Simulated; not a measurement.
This concerns the energy of configuration A over configuration B. The value is E(A) − E(B).

Cell A: a slab of Ti (hcp, P6₃/mmc) cut along (0001), 37 atoms, hexagonal cell of 8.82 Å (67.4 Å²), symmetry P3m1 within 0.02 Å, 8.4 Å thick under 17 Å of vacuum, in-plane vectors held at the crystal's; planes from bottom to top: Ti9 × 4 | Mo, its two faces unlike (dipole correction applied); added, foreign or displaced atoms, above the top plane: Mo bound to 3 Ti at 2.40 Å; spin state with PBE: run without spin, k-point mesh 5×5×1.
```xyz
37
Lattice="8.8196 0.0000 0.0000 -4.4098 7.6380 0.0000 0.0000 0.0000 25.1837" Properties=species:S:1:pos:R:3 pbc="T T T"
Ti     0.0139    -0.0080     8.1535
Ti    -0.0054     1.6942    10.2986
Ti     0.0080    -0.0046    12.8666
Ti     0.1222     1.7679    15.0228
Ti     7.3496     2.5620     8.1535
Ti    -1.4699     4.2359    10.3366
Ti     7.3496     2.5552    12.8666
Ti    -1.4699     4.2670    15.0079
Ti     5.8954     5.1010     8.1425
Ti    -2.9462     6.7930    10.3366
Ti     5.9232     5.1171    12.7311
Ti    -2.9194     6.7775    15.0079
Ti     2.9399    -0.0181     8.1425
Ti     2.9399     1.6995    10.2588
Ti     2.9399    -0.0502    12.7311
Ti     2.9399     1.7230    14.7716
Ti     1.4657     2.5436     8.1022
Ti     1.4718     4.2422    10.2588
Ti     1.4247     2.5199    12.6112
Ti     1.4921     4.2305    14.7716
Ti    -0.0157     5.1010     8.1425
Ti     0.0064     6.7930    10.3366
Ti    -0.0435     5.1171    12.7311
Ti    -0.0205     6.7775    15.0079
Ti     5.8658    -0.0080     8.1535
Ti     5.8851     1.6942    10.2986
Ti     5.8718    -0.0046    12.8666
Ti     5.7575     1.7679    15.0228
Ti     4.4140     2.5436     8.1022
Ti     4.4079     4.2422    10.2588
Ti     4.4550     2.5199    12.6112
Ti     4.3876     4.2305    14.7716
Ti     2.9399     5.0969     8.1022
Ti     2.9399     6.7955    10.2986
Ti     2.9399     5.1442    12.6112
Ti     2.9399     6.6482    15.0228
Mo     2.9399     3.3947    16.4960
```

Cell B: a slab of Ti (hcp, P6₃/mmc) cut along (0001), 37 atoms, hexagonal cell of 8.82 Å (67.4 Å²), symmetry P3m1 within 0.02 Å, 8.5 Å thick under 17 Å of vacuum, in-plane vectors held at the crystal's; planes from bottom to top: Ti9 × 4 | Mo, its two faces unlike (dipole correction applied); added, foreign or displaced atoms, above the top plane: Mo bound to 3 Ti at 2.41 Å; spin state with PBE: run without spin, k-point mesh 5×5×1.
```yaml
crystal:
  lattice:
    - [8.81956, 0.00000, 0.00000]
    - [-4.40978, 7.63796, 0.00000]
    - [0.00000, 0.00000, 25.18375]
  atoms:
    - { symbol: Ti, position: [0.00055, 0.99864, 0.32374] }
    - { symbol: Ti, position: [0.11609, 0.22471, 0.40730] }
    - { symbol: Ti, position: [0.00033, 0.99513, 0.50501] }
    - { symbol: Ti, position: [0.11221, 0.22277, 0.58723] }
    - { symbol: Ti, position: [0.00055, 0.33525, 0.32374] }
    - { symbol: Ti, position: [0.10972, 0.55695, 0.41038] }
    - { symbol: Ti, position: [0.00033, 0.33853, 0.50501] }
    - { symbol: Ti, position: [0.11414, 0.55252, 0.59753] }
    - { symbol: Ti, position: [0.00000, 0.66667, 0.32323] }
    - { symbol: Ti, position: [0.10972, 0.88611, 0.41038] }
    - { symbol: Ti, position: [0.00000, 0.66667, 0.51101] }
    - { symbol: Ti, position: [0.11414, 0.89496, 0.59753] }
    - { symbol: Ti, position: [0.33142, 0.99864, 0.32374] }
    - { symbol: Ti, position: [0.44196, 0.22471, 0.40730] }
    - { symbol: Ti, position: [0.32813, 0.99513, 0.50501] }
    - { symbol: Ti, position: [0.44390, 0.22277, 0.58723] }
    - { symbol: Ti, position: [0.33333, 0.33333, 0.31842] }
    - { symbol: Ti, position: [0.44196, 0.55058, 0.40730] }
    - { symbol: Ti, position: [0.33333, 0.33333, 0.49785] }
    - { symbol: Ti, position: [0.44390, 0.55446, 0.58723] }
    - { symbol: Ti, position: [0.33142, 0.66611, 0.32374] }
    - { symbol: Ti, position: [0.44778, 0.89056, 0.40926] }
    - { symbol: Ti, position: [0.32813, 0.66634, 0.50501] }
    - { symbol: Ti, position: [0.43323, 0.88328, 0.59425] }
    - { symbol: Ti, position: [0.66667, 0.00000, 0.32268] }
    - { symbol: Ti, position: [0.77611, 0.21888, 0.40926] }
    - { symbol: Ti, position: [0.66667, 0.00000, 0.51144] }
    - { symbol: Ti, position: [0.78338, 0.23344, 0.59425] }
    - { symbol: Ti, position: [0.66803, 0.33525, 0.32374] }
    - { symbol: Ti, position: [0.78056, 0.55695, 0.41038] }
    - { symbol: Ti, position: [0.67154, 0.33853, 0.50501] }
    - { symbol: Ti, position: [0.77171, 0.55252, 0.59753] }
    - { symbol: Ti, position: [0.66803, 0.66611, 0.32374] }
    - { symbol: Ti, position: [0.77611, 0.89056, 0.40926] }
    - { symbol: Ti, position: [0.67154, 0.66634, 0.50501] }
    - { symbol: Ti, position: [0.78338, 0.88328, 0.59425] }
    - { symbol: Mo, position: [0.33333, 0.33333, 0.65526] }
```

Plane-wave PAW calculations with the program, its default PAW set, cutoff 420 eV, 500 eV for r2SCAN. The structures are at rest with PBE, within the held lattices; other levels are single points on them. Neutral cells; Fermi-Dirac smearing of at most 0.10 eV in the solids, energies taken to zero width. The lattices are those relaxed with PBE, so at other levels the solids can be strained, which adds to the spread. Larger cells are relaxed from a start prepared with the learned potential CHGNet, on a coarser mesh till forces fall under 0.03 eV/Å, which some starts already meet. A dispersion term (D3(BJ), or D4 for r2SCAN) was computed beside these levels and is taken off wherever the name lacks it. The PAW files were made for PBE and serve at the other functionals too. Space groups of crystals are read within 0.01 Å. Static lattices, no vibrational contributions. The structures are the rest points that the relaxations reached, not proven lowest. No correction for cell size. Cell A has symmetry P3m1 within 0.02 Å and got no random move, so less symmetric positions, which may lie lower, weren't tried. Cell B has symmetry P3m1 within 0.02 Å and got no random move, so less symmetric positions, which may lie lower, weren't tried.

**Question.** What value does PBE give?

**Answer.** -0.25 eV for A less B, so A lies lower.

**Question.** How does the value move with the functional?

**Answer.** 
```
Level   value (eV)  less PBE
------  ----------  --------
r2SCAN       -0.19      0.06
```

The levels shown span 0.06 eV, from PBE (-0.25) to r2SCAN (-0.19).
